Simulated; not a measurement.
Start of a relaxation of GaP/GaP0.5As0.5 wurtzite (0001) superlattice on GaP (GaP held in this type, which need not be the stable form; the alloy is one fixed pattern in a 16-atom cell, repeated, and so ordered):

```xyz
96
Lattice="7.7632 0.0000 0.0000 -3.8816 6.7231 0.0000 0.0000 0.0000 39.0889" Properties=species:S:1:pos:R:3 pbc="T T T"
Ga     0.0000     2.2410     0.0000
Ga    -1.9408     5.6026     0.0000
Ga     3.8816     2.2410     0.0000
Ga     1.9408     5.6026     0.0000
P      0.0000     2.2410     2.4048
P     -1.9408     5.6026     2.4048
P      3.8816     2.2410     2.4048
P      1.9408     5.6026     2.4048
Ga     1.9408     1.1205     3.1979
Ga     0.0000     4.4821     3.1979
Ga     5.8224     1.1205     3.1979
Ga     3.8816     4.4821     3.1979
P      1.9408     1.1205     5.6026
P      0.0000     4.4821     5.6026
P      5.8224     1.1205     5.6026
P      3.8816     4.4821     5.6026
Ga     0.0000     2.2410     6.3957
Ga    -1.9408     5.6026     6.3957
Ga     3.8816     2.2410     6.3957
Ga     1.9408     5.6026     6.3957
P      0.0000     2.2410     8.8005
P     -1.9408     5.6026     8.8005
P      3.8816     2.2410     8.8005
P      1.9408     5.6026     8.8005
Ga     1.9408     1.1205     9.5936
Ga     0.0000     4.4821     9.5936
Ga     5.8224     1.1205     9.5936
Ga     3.8816     4.4821     9.5936
P      1.9408     1.1205    11.9984
P      0.0000     4.4821    11.9984
P      5.8224     1.1205    11.9984
P      3.8816     4.4821    11.9984
Ga     0.0000     2.2410    12.7914
Ga    -1.9408     5.6026    12.7914
Ga     3.8816     2.2410    12.7914
Ga     1.9408     5.6026    12.7914
P      0.0000     2.2410    15.1962
P     -1.9408     5.6026    15.1962
P      3.8816     2.2410    15.1962
P      1.9408     5.6026    15.1962
Ga     1.9408     1.1205    15.9893
Ga     0.0000     4.4821    15.9893
Ga     5.8224     1.1205    15.9893
Ga     3.8816     4.4821    15.9893
P      1.9408     1.1205    18.3941
P      0.0000     4.4821    18.3941
P      5.8224     1.1205    18.3941
P      3.8816     4.4821    18.3941
Ga     0.0000     2.2410    19.1871
Ga    -1.9408     5.6026    19.1871
Ga     3.8816     2.2410    19.1871
Ga     1.9408     5.6026    19.1871
P      0.0000     2.2410    21.6815
P     -1.9408     5.6026    21.6815
As     3.8816     2.2410    21.6815
As     1.9408     5.6026    21.6815
Ga     1.9408     1.1205    22.5041
Ga     0.0000     4.4821    22.5041
Ga     5.8224     1.1205    22.5041
Ga     3.8816     4.4821    22.5041
As     1.9408     1.1205    24.9985
P      0.0000     4.4821    24.9985
P      5.8224     1.1205    24.9985
As     3.8816     4.4821    24.9985
Ga     0.0000     2.2410    25.8211
Ga    -1.9408     5.6026    25.8211
Ga     3.8816     2.2410    25.8211
Ga     1.9408     5.6026    25.8211
P      0.0000     2.2410    28.3154
P     -1.9408     5.6026    28.3154
As     3.8816     2.2410    28.3154
As     1.9408     5.6026    28.3154
Ga     1.9408     1.1205    29.1380
Ga     0.0000     4.4821    29.1380
Ga     5.8224     1.1205    29.1380
Ga     3.8816     4.4821    29.1380
As     1.9408     1.1205    31.6324
P      0.0000     4.4821    31.6324
P      5.8224     1.1205    31.6324
As     3.8816     4.4821    31.6324
Ga     0.0000     2.2410    32.4550
Ga    -1.9408     5.6026    32.4550
Ga     3.8816     2.2410    32.4550
Ga     1.9408     5.6026    32.4550
P      0.0000     2.2410    34.9493
P     -1.9408     5.6026    34.9493
As     3.8816     2.2410    34.9493
As     1.9408     5.6026    34.9493
Ga     1.9408     1.1205    35.7719
Ga     0.0000     4.4821    35.7719
Ga     5.8224     1.1205    35.7719
Ga     3.8816     4.4821    35.7719
As     1.9408     1.1205    38.2663
P      0.0000     4.4821    38.2663
P      5.8224     1.1205    38.2663
As     3.8816     4.4821    38.2663
```

These are PBE (plane waves to 420 eV, PAW) values and carry that method's errors. Spin–orbit coupling is left out. Its k-point mesh 5×5×1, Fermi–Dirac width 0.01 eV.

Held fixed: cell quantities a, b, angles; free forces relaxed under 0.025 eV/Å.

What does it relax into, and how much energy is released?

The energy falls by 0.824 eV, and the end has space group P1.

```xyz
96
Lattice="7.7632 0.0000 0.0000 -3.8816 6.7231 0.0000 0.0000 0.0000 38.9148" Properties=species:S:1:pos:R:3 pbc="T T T"
Ga    -0.0370     2.2637    -0.0195
Ga    -1.9031     5.5812    -0.0099
Ga     3.9181     2.2192    -0.0309
Ga     1.9011     5.6236    -0.0403
P     -0.0056     2.2457     2.3690
P     -1.9335     5.5996     2.3735
P      3.8864     2.2366     2.3594
P      1.9322     5.6057     2.3553
Ga     1.9414     1.1220     3.1618
Ga     0.0019     4.4826     3.1818
Ga     5.8211     1.1192     3.1748
Ga     3.8787     4.4816     3.1551
P      1.9398     1.1216     5.5569
P      0.0016     4.4817     5.5701
P      5.8229     1.1195     5.5655
P      3.8795     4.4826     5.5526
Ga     0.0006     2.2398     6.3687
Ga    -1.9433     5.6032     6.3622
Ga     3.8805     2.2424     6.3626
Ga     1.9429     5.6022     6.3691
P     -0.0001     2.2405     8.7603
P     -1.9419     5.6026     8.7561
P      3.8816     2.2417     8.7566
P      1.9419     5.6027     8.7608
Ga     1.9416     1.1202     9.5615
Ga    -0.0005     4.4826     9.5611
Ga     5.8216     1.1209     9.5641
Ga     3.8822     4.4817     9.5645
P      1.9419     1.1204    11.9538
P     -0.0001     4.4826    11.9532
P      5.8217     1.1207    11.9574
P      3.8820     4.4816    11.9579
Ga     0.0016     2.2417    12.7559
Ga    -1.9395     5.6034    12.7591
Ga     3.8804     2.2404    12.7639
Ga     1.9398     5.6018    12.7609
P      0.0031     2.2422    15.1468
P     -1.9385     5.6042    15.1512
P      3.8791     2.2398    15.1585
P      1.9389     5.6009    15.1543
Ga     1.9349     1.1185    15.9653
Ga    -0.0034     4.4785    15.9601
Ga     5.8288     1.1226    15.9490
Ga     3.8853     4.4855    15.9543
P      1.9297     1.1171    18.3638
P     -0.0059     4.4754    18.3559
P      5.8341     1.1245    18.3384
P      3.8887     4.4886    18.3464
Ga    -0.0051     2.2439    19.1911
Ga    -1.9353     5.5998    19.1796
Ga     3.8867     2.2384    19.1138
Ga     1.9369     5.6056    19.1242
P     -0.0058     2.2489    21.6006
P     -1.9255     5.5994    21.5812
As     3.8885     2.2320    21.5802
As     1.9268     5.6064    21.5974
Ga     1.8957     1.0939    22.4058
Ga    -0.0449     4.4560    22.4754
Ga     5.8694     1.1468    22.4832
Ga     3.9289     4.5090    22.4109
As     1.9195     1.1122    24.8806
P     -0.0142     4.4699    24.8856
P      5.8460     1.1279    24.8766
As     3.8956     4.4957    24.8719
Ga    -0.0423     2.2683    25.7755
Ga    -1.8930     5.5776    25.7830
Ga     3.9267     2.2132    25.6873
Ga     1.8935     5.6274    25.6833
P     -0.0120     2.2543    28.1818
P     -1.9158     5.5963    28.1729
As     3.8932     2.2261    28.1519
As     1.9169     5.6093    28.1614
Ga     1.8950     1.0965    28.9781
Ga    -0.0411     4.4556    29.0699
Ga     5.8681     1.1444    29.0659
Ga     3.9246     4.5086    28.9704
As     1.9165     1.1135    31.4559
P     -0.0127     4.4686    31.4755
P      5.8471     1.1265    31.4565
As     3.8925     4.4969    31.4355
Ga    -0.0441     2.2659    32.3617
Ga    -1.8981     5.5768    32.3578
Ga     3.9266     2.2155    32.2559
Ga     1.8964     5.6277    32.2641
P     -0.0173     2.2519    34.7689
P     -1.9200     5.5942    34.7496
As     3.8957     2.2276    34.7192
As     1.9195     5.6120    34.7403
Ga     1.9010     1.0985    35.5445
Ga    -0.0383     4.4601    35.6433
Ga     5.8584     1.1428    35.6557
Ga     3.9208     4.5039    35.5516
As     1.9307     1.1184    38.0152
P     -0.0056     4.4769    38.0450
P      5.8310     1.1231    38.0508
As     3.8842     4.4880    38.0177
```
